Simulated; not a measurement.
A structure of (CdO)7/(HfC)3 rock salt (110) superlattice on CdO off equilibrium:

```xyz
20
Lattice="3.3711 0.0000 0.0000 0.0000 4.7682 0.0000 0.0000 0.0000 16.6219" Properties=species:S:1:pos:R:3 pbc="T T T"
Cd     0.0000     0.0000     0.0000
O      0.0000     2.3841     0.0000
Cd     1.6856     2.3841     1.6856
O      1.6856     0.0000     1.6856
Cd     0.0000     0.0000     3.3711
O      0.0000     2.3841     3.3711
Cd     1.6856     2.3841     5.0567
O      1.6856     0.0000     5.0567
Cd     0.0000     0.0000     6.7423
O      0.0000     2.3841     6.7423
Cd     1.6856     2.3841     8.4278
O      1.6856     0.0000     8.4278
Cd     0.0000     0.0000    10.1134
O      0.0000     2.3841    10.1134
Hf     1.6856     2.3841    11.7600
C      1.6856     0.0000    11.7600
Hf     0.0000     0.0000    13.3676
C      0.0000     2.3841    13.3676
Hf     1.6856     2.3841    14.9753
C      1.6856     0.0000    14.9753
```

Calculation: PBE (plane waves to 420 eV, PAW). Scalar-relativistic, without spin–orbit coupling. Its k-point mesh 11×8×3, Fermi–Dirac width 0.05 eV.

### Question
What forces act on the atoms (eV/Å, in the order given), and what is the pressure?

### Answer
```tsv
atom	Fx	Fy	Fz
Cd1	0.000	0.000	0.081
O2	0.000	0.000	-1.256
Cd3	0.000	0.000	0.757
O4	0.000	0.000	0.097
Cd5	0.000	0.000	0.129
O6	0.000	0.000	-0.236
Cd7	0.000	0.000	0.000
O8	0.000	0.000	0.000
Cd9	0.000	0.000	-0.129
O10	0.000	0.000	0.236
Cd11	0.000	0.000	-0.757
O12	0.000	0.000	-0.097
Cd13	0.000	0.000	-0.081
O14	0.000	0.000	1.256
Hf15	0.000	0.000	-0.739
C16	0.000	0.000	0.877
Hf17	0.000	0.000	0.000
C18	0.000	0.000	0.000
Hf19	0.000	0.000	0.739
C20	0.000	0.000	-0.877
```

Pressure: -1.36 GPa.
